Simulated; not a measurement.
System: spinel HgCr2O4. Method: PBE (PAW).

Input file:

Input:
```yaml
crystal:
  lattice:
    - [0.0, 4.3538503022, 4.3538503022]
    - [4.3538503022, 0.0, 4.3538503022]
    - [4.3538503022, 4.3538503022, 0.0]
  atoms:
    - { symbol: Cr, position: [0.625, 0.125, 0.625], spin: 3.0 }
    - { symbol: Cr, position: [0.125, 0.625, 0.625], spin: 3.0 }
    - { symbol: Cr, position: [0.625, 0.625, 0.125], spin: 3.0 }
    - { symbol: Cr, position: [0.625, 0.625, 0.625], spin: 3.0 }
    - { symbol: Hg, position: [0.0, 0.0, 0.0], spin: 0.0 }
    - { symbol: Hg, position: [0.25, 0.25, 0.25], spin: 0.0 }
    - { symbol: O, position: [0.3965649511, 0.8103051467, 0.3965649511], spin: 0.0 }
    - { symbol: O, position: [0.4396948533, 0.8534350489, 0.8534350489], spin: 0.0 }
    - { symbol: O, position: [0.3965649511, 0.3965649511, 0.8103051467], spin: 0.0 }
    - { symbol: O, position: [0.8534350489, 0.4396948533, 0.8534350489], spin: 0.0 }
    - { symbol: O, position: [0.3965649511, 0.3965649511, 0.3965649511], spin: 0.0 }
    - { symbol: O, position: [0.8534350489, 0.8534350489, 0.8534350489], spin: 0.0 }
    - { symbol: O, position: [0.8103051467, 0.3965649511, 0.3965649511], spin: 0.0 }
    - { symbol: O, position: [0.8534350489, 0.8534350489, 0.4396948533], spin: 0.0 }
basis:
  ecutwfc: 520
  ecutrho_ratio: 4
  xc_grid: 2
kpoints:
  mp_grid: { grid: [8, 8, 8] }
hamiltonian:
  xc: pbe
  dispersion: none
  pseudopotentials: { kind: paw }
scf:
  occupations: { method: fermi_dirac, width: 0.01 }
output:
  forces: true
  stress: true
  eigenvalues: true
magnetization:
  spin_polarized: true
relax:
  f_tol: 0.004
  escape_saddle: false
  max_steps: 80
```

Excerpt of the program's output:

```
WARN output.stress: scf.convergence.dr2_threshold = 1.6e-8 eV (the default of a walk held to its f_tol) is looser than the 1.4e-9 eV advised for a printed …
Relaxation: its limit of steps is 80 (relax.max_steps)
Crystal: 14 atoms, lattice volume = 165.063 Å³
Basis set: ecut = 520 eV, 4477 PW (Γ), exchange–correlation on 96×96×96 points (8 copies of the dense FFT grid, shifted against one another)
Bands: 94, of which v1, the nominal top of the filled ones, is band 72 counted from 1 (71 counted from 0)
Symmetry: 48 space group operations
Space group: Fd-3m (ITA 227), of the structure as read, at distance tolerance 5.5e-5 Å
k-points: 29 of 512
Initial density: superposition of atomic densities (chi_scale 0.1, normalization cell, long waves kept (reshape's long-wave potential 0.10 eV rms))
Functional: x = pbe(κ = 0.804, μ = 0.2195149727645171), c = pbe(β = 0.06672455060314922)
spin=Collinear: Kerker preconditioning applied to the charge; magnetization (m = ρ↑ − ρ↓) channel mixes plain (no charge-response kernel on spin).
spin=Collinear: Resta preconditioning applied to the charge; magnetization (m = ρ↑ − ρ↓) channel mixes plain (no charge-response kernel on spin).
SCF 1 converged in 10 iterations: F = -45678.181199 eV  dr2 = 2.74e-7
Crystal: 14 atoms, lattice volume = 165.063 Å³
Initial density: handed on by an earlier stage of this run
  ...
SCF 3 converged in 6 iterations: F = -45678.182675 eV  dr2 = 3.24e-9
relax step   3: F+E_penalty+E_count = -45678.18267475 eV  Δ(F+E_penalty+E_count) = -5.368e-5 eV  max|allowed force component| = 1.416e-5 eV/Å  Δτ_max = 0.0007 Å  (6 SCF iters, accepted)
SCF converged after 6 iterations
Magnetization: 11.9961 μB (77.9980 up, 66.0020 down)
Free energy (F): -45678.182675 eV
Internal energy: -45678.182553 eV  (E = F + TS)
E sigma→0 (E₀):  -45678.182614 eV
Fermi energy:    12.019947 eV
--- Forces (eV/Å), atoms counted from 1 ---
  atom   1  Cr    -0.00000000    -0.00000000    -0.00000000
  atom   2  Cr     0.00000000    -0.00000000    -0.00000000
  atom   3  Cr     0.00000000    -0.00000000     0.00000000
  atom   4  Cr     0.00000000    -0.00000000     0.00000000
  atom   5  Hg    -0.00000000     0.00000000    -0.00000000
  atom   6  Hg    -0.00000000     0.00000000     0.00000000
  atom   7  O     -0.00001416     0.00001416    -0.00001416
  atom   8  O     -0.00001416     0.00001416     0.00001416
  atom   9  O     -0.00001416    -0.00001416     0.00001416
  atom  10  O      0.00001416    -0.00001416     0.00001416
  atom  11  O      0.00001416     0.00001416     0.00001416
  atom  12  O     -0.00001416    -0.00001416    -0.00001416
  atom  13  O      0.00001416    -0.00001416    -0.00001416
  atom  14  O      0.00001416     0.00001416    -0.00001416
--- Stress (GPa, compression-positive) ---
        3.383670       0.000000      -0.000000
       -0.000000       3.383670      -0.000000
       -0.000000       0.000000       3.383670
  P = ⅓ Tr σ = 3.3837 GPa (33.837 kbar)
```

The cell is one volume of an energy–volume scan, off the minimum.

The run is spin-polarised with parallel starting moments, which need not be the measured order.

Note: the magnetic order was assumed, not searched for or taken from measurement. Note: functionals without U or exact exchange can leave correlated insulators metallic, so the missing gap need not be real.
